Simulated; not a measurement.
O on the 1x1 (110) surface of bcc Mo, one in a 3x3 cell, energies for each (63.6 Å²). Energies are against ½ O2(g), without zero-point or thermal terms; each row is named by its start.

Method: PBE (plane waves to 420 eV, PAW).

**Question.** Which site binds most strongly?
A) bridge Mo-Mo (span 3.2 Å)
B) bridge Mo-Mo (span 2.7 Å)
C) hollow Mo-Mo-Mo
D) top Mo

**Answer.** C, hollow Mo-Mo-Mo. Adsorption energies: hollow Mo-Mo-Mo -4.04 eV; bridge Mo-Mo (span 3.2 Å) -3.86 eV; bridge Mo-Mo (span 2.7 Å) -3.49 eV; top Mo -2.91 eV.
